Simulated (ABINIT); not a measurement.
Input and output of a self-consistent single point for CaF2 (Fm-3m, 3 atoms in the cell) (ABINIT)

Computed with PBE, norm-conserving pseudopotentials (PseudoDojo nc-sr-05 PBE standard) (plane waves; ABINIT).

The input file:

```
# CaF2, PseudoDojo nc-sr-05 PBE standard
pp_dirpath "./"
pseudos "Ca.upf, F.upf"
acell 3*1.0
rprim
         0.0000000000    5.1847470818    5.1847470818
         5.1847470818    0.0000000000    5.1847470818
         5.1847470818    5.1847470818    0.0000000000
natom 3
ntypat 2
znucl 20 9
typat 1 2 2
xcart
         0.0000000000    0.0000000000    0.0000000000
         1.3718250000    1.3718250000    1.3718250000
         4.1154750000    4.1154750000    4.1154750000
      Angstrom
ecut 42 Ha
ixc 11
occopt 3
tsmear 0.00073499
nband 17
kptopt 1
ngkpt 5 5 5
nshiftk 1
shiftk 0 0 0
nstep 60
tolvrs 1.0e-10
prtwf 0
prtden 0
enunit 1
```

Log, with long lists cut:

```
 Symmetries : space group Fm -3 m (#225); Bravais cF (face-center cubic)

 -outvars: echo values of preprocessed input variables --------
            acell      1.0000000000E+00  1.0000000000E+00  1.0000000000E+00 Bohr
             ecut      4.20000000E+01 Hartree
           enunit           1
              ixc          11
         kptrlatt        5    0    0      0    5    0      0    0    5
          kptrlen      3.66616982E+01
            natom           3
            nband          17
            ngfft          45      45      45
             nkpt          10
            nstep          60
             nsym          48
           ntypat           2
           occopt           3
            rprim      0.0000000000E+00  5.1847470818E+00  5.1847470818E+00
                       5.1847470818E+00  0.0000000000E+00  5.1847470818E+00
                       5.1847470818E+00  5.1847470818E+00  0.0000000000E+00
          spgroup         225
           tolvrs      1.00000000E-10
           tsmear      7.34990000E-04 Hartree
            typat      1  2  2
             xred      0.0000000000E+00  0.0000000000E+00  0.0000000000E+00
                       2.5000000000E-01  2.5000000000E-01  2.5000000000E-01
                       7.5000000000E-01  7.5000000000E-01  7.5000000000E-01
            znucl       20.00000    9.00000

== DATASET  1 ==================================================================

 Exchange-correlation functional for the present dataset will be:
  GGA: Perdew-Burke-Ernzerhof functional - ixc=11
 Citation for XC functional:
  J.P.Perdew, K.Burke, M.Ernzerhof, PRL 77, 3865 (1996)

 Real(R)+Recip(G) space primitive vectors, cartesian coordinates (Bohr,Bohr^-1):
 R(1)=  0.0000000  5.1847471  5.1847471  G(1)= -0.0964367  0.0964367  0.0964367
 R(2)=  5.1847471  0.0000000  5.1847471  G(2)=  0.0964367 -0.0964367  0.0964367
 R(3)=  5.1847471  5.1847471  0.0000000  G(3)=  0.0964367  0.0964367 -0.0964367
 Unit cell volume ucvol=  2.7874862E+02 bohr^3
 Angles (23,13,12)=  6.00000000E+01  6.00000000E+01  6.00000000E+01 degrees

 getcut: wavevector=  0.0000  0.0000  0.0000  ngfft=  45  45  45
         ecut(hartree)=     42.000   => boxcut(ratio)=   2.05693

12 -101130 2 -1 1766                          pspcod,pspxc,lmax,lloc,mmax
     nproj     2     2     2

12 -101130 2 -1 832                           pspcod,pspxc,lmax,lloc,mmax
     nproj     2     2     1

   5.30079767E+02                                ecore*ucvol(ha*bohr**3)

_setup2: Arith. and geom. avg. npw (full set) are    3625.848    3625.827

--- !BeginCycle
solver: {iscf: 7, nstep: 60, nline: 4, wfoptalg: 0, }
tolerances: {tolvrs: 1.00E-10, }
...

     iter   Etot(hartree)      deltaE(h)  residm     vres2
 ETOT  1  -88.141743177423    -8.814E+01 9.962E-02 4.199E+02
 ETOT  2  -88.158165653312    -1.642E-02 3.466E-02 5.166E+02
 ETOT  3  -88.284524828967    -1.264E-01 6.917E-03 6.866E+00
 ETOT  4  -88.285718471487    -1.194E-03 9.369E-03 2.005E-01
 ETOT  5  -88.285732392989    -1.392E-05 2.772E-03 2.055E-02
 ETOT  6  -88.285733039452    -6.465E-07 1.224E-03 5.875E-04
 ETOT  7  -88.285733055592    -1.614E-08 5.149E-04 1.348E-05
 ETOT  8  -88.285733057287    -1.695E-09 6.195E-04 1.275E-07
 ETOT  9  -88.285733057314    -2.635E-11 2.572E-04 4.938E-09
 ETOT 10  -88.285733057318    -4.974E-12 4.054E-04 9.332E-11

 At SCF step   10       vres2   =  9.33E-11 < tolvrs=  1.00E-10 =>converged.

 Cartesian components of stress tensor (hartree/bohr^3)
  sigma(1 1)= -2.49195050E-05  sigma(3 2)=  0.00000000E+00
  sigma(2 2)= -2.49195050E-05  sigma(3 1)=  0.00000000E+00
  sigma(3 3)= -2.49195050E-05  sigma(2 1)=  0.00000000E+00

 ----iterations are completed or convergence reached----

 reduced coordinates (array xred) for    3 atoms
       0.000000000000      0.000000000000      0.000000000000
       0.250000000000      0.250000000000      0.250000000000
       0.750000000000      0.750000000000      0.750000000000
 cartesian forces (eV/Angstrom) at end:
    1     -0.00000000000000    -0.00000000000000     0.00000000000000
    2     -0.00000000000000     0.00000000000000    -0.00000000000000
    3      0.00000000000000    -0.00000000000000     0.00000000000000
 frms,max,avg= 2.3974448E-26 3.5607362E-26   0.000E+00  0.000E+00  0.000E+00 e/A
 length scales=  1.000000000000  1.000000000000  1.000000000000 bohr
              =  0.529177208590  0.529177208590  0.529177208590 angstroms
 Fermi (or HOMO) energy (eV) =   6.83120   Average Vxc (eV)=  -9.62508
 Eigenvalues (   eV  ) for nkpt=  10  k points:
 kpt#   1, nband= 17, wtk=  0.00800, kpt=  0.0000  0.0000  0.0000 (reduced coord)
 -34.99280  -18.71342  -17.96379  -15.92354  -15.92354  -15.92354   -0.94120   -0.94120
  -0.94120    0.85616    0.85616    0.85616    8.35595   10.24083   10.24083   12.22784
  12.22784
 prteigrs : prtvol=0 or 1, do not print more k-points.

--- !EnergyTerms
comment             : Components of total free energy in Hartree
kinetic             :  4.57445121460799E+01
hartree             :  2.26067320818206E+01
xc                  : -1.85321516190948E+01
Ewald energy        : -5.97492300707962E+01
psp_core            :  1.90164087855719E+00
local_psp           : -7.83575950114946E+01
non_local_psp       : -1.89964146239056E+00
internal            : -8.82857330573185E+01
'-kT*entropy'       :  7.52639330014859E-16
total_energy        : -8.82857330573185E+01
total_energy_eV     : -2.40237697158418E+03
band_energy         : -8.80195787912105E+00
...

-Cartesian components of stress tensor (GPa)         [Pressure=  7.3316E-01 GPa]
- sigma(1 1)= -7.33157027E-01  sigma(3 2)=  0.00000000E+00
- sigma(2 2)= -7.33157027E-01  sigma(3 1)=  0.00000000E+00
- sigma(3 3)= -7.33157027E-01  sigma(2 1)=  0.00000000E+00

 Calculation completed.
```

The run converged in 10 iterations.

The starting cell has typed, rounded lattice constants, without a prior relaxation at this level. Its lattice was rescaled by up to half a per cent.
